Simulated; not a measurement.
Step 1 of the relaxation of Nb vacancy + Nb vacancy in bcc Nb, charge 0: positions (Å) and forces (eV/Å). Computed with PBE, PAW (plane waves to 420 eV). 4×4×4 shifted k-points, no spin polarisation. The relaxation began from host sites. No random moves were made, so the site's symmetry is held.

```
52
Lattice="9.9327 0.0000 0.0000 0.0000 9.9327 0.0000 0.0000 0.0000 9.9327" Properties=species:S:1:pos:R:3:forces:R:3 pbc="T T T"
Nb     0.0000     0.0000     3.3109    0.1226    0.1226    0.0256
Nb     1.6554     1.6554     4.9663   -0.0660   -0.0660    0.2496
Nb     0.0000     0.0000     6.6218    0.0660    0.0660   -0.2496
Nb     1.6554     1.6554     8.2772   -0.1226   -0.1226   -0.0256
Nb     0.0000     3.3109     0.0000    0.1226    0.0256    0.1226
Nb     1.6554     4.9663     1.6554   -0.0660    0.2496   -0.0660
Nb     0.0000     3.3109     3.3109    0.0828   -0.2043   -0.2043
Nb     1.6554     4.9663     4.9663    0.0090   -0.0922   -0.0922
Nb     0.0000     3.3109     6.6218    0.0171   -0.0957    0.1388
Nb     1.6554     4.9663     8.2772   -0.0171   -0.1388    0.0957
Nb     0.0000     6.6218     0.0000    0.0660   -0.2496    0.0660
Nb     1.6554     8.2772     1.6554   -0.1226   -0.0256   -0.1226
Nb     0.0000     6.6218     3.3109    0.0171    0.1388   -0.0957
Nb     1.6554     8.2772     4.9663   -0.0171    0.0957   -0.1388
Nb     0.0000     6.6218     6.6218   -0.0090    0.0922    0.0922
Nb     1.6554     8.2772     8.2772   -0.0828    0.2043    0.2043
Nb     3.3109     0.0000     0.0000    0.0256    0.1226    0.1226
Nb     4.9663     1.6554     1.6554    0.2496   -0.0660   -0.0660
Nb     3.3109     0.0000     3.3109   -0.2043    0.0828   -0.2043
Nb     4.9663     1.6554     4.9663   -0.0922    0.0090   -0.0922
Nb     3.3109     0.0000     6.6218   -0.0957    0.0171    0.1388
Nb     4.9663     1.6554     8.2772   -0.1388   -0.0171    0.0957
Nb     3.3109     3.3109     0.0000   -0.2043   -0.2043    0.0828
Nb     4.9663     4.9663     1.6554   -0.0922   -0.0922    0.0090
Nb     3.3109     3.3109     3.3109   -0.2936   -0.2936   -0.2936
Nb     4.9663     4.9663     4.9663    0.0490    0.0490    0.0490
Nb     3.3109     3.3109     6.6218    0.0432    0.0432   -0.0046
Nb     4.9663     4.9663     8.2772    0.0071    0.0071   -0.0519
Nb     3.3109     6.6218     0.0000   -0.0957    0.1388    0.0171
Nb     4.9663     8.2772     1.6554   -0.1388    0.0957   -0.0171
Nb     3.3109     6.6218     3.3109    0.0432   -0.0046    0.0432
Nb     4.9663     8.2772     4.9663    0.0071   -0.0519    0.0071
Nb     3.3109     6.6218     6.6218    0.0519   -0.0071   -0.0071
Nb     4.9663     8.2772     8.2772    0.0046   -0.0432   -0.0432
Nb     6.6218     0.0000     0.0000   -0.2496    0.0660    0.0660
Nb     8.2772     1.6554     1.6554   -0.0256   -0.1226   -0.1226
Nb     6.6218     0.0000     3.3109    0.1388    0.0171   -0.0957
Nb     8.2772     1.6554     4.9663    0.0957   -0.0171   -0.1388
Nb     6.6218     0.0000     6.6218    0.0922   -0.0090    0.0922
Nb     8.2772     1.6554     8.2772    0.2043   -0.0828    0.2043
Nb     6.6218     3.3109     0.0000    0.1388   -0.0957    0.0171
Nb     8.2772     4.9663     1.6554    0.0957   -0.1388   -0.0171
Nb     6.6218     3.3109     3.3109   -0.0046    0.0432    0.0432
Nb     8.2772     4.9663     4.9663   -0.0519    0.0071    0.0071
Nb     6.6218     3.3109     6.6218   -0.0071    0.0519   -0.0071
Nb     8.2772     4.9663     8.2772   -0.0432    0.0046   -0.0432
Nb     6.6218     6.6218     0.0000    0.0922    0.0922   -0.0090
Nb     8.2772     8.2772     1.6554    0.2043    0.2043   -0.0828
Nb     6.6218     6.6218     3.3109   -0.0071   -0.0071    0.0519
Nb     8.2772     8.2772     4.9663   -0.0432   -0.0432    0.0046
Nb     6.6218     6.6218     6.6218   -0.0490   -0.0490   -0.0490
Nb     8.2772     8.2772     8.2772    0.2936    0.2936    0.2936
```

The cell's energy here lies 0.32 eV above the relaxed end, reached after 6 steps.
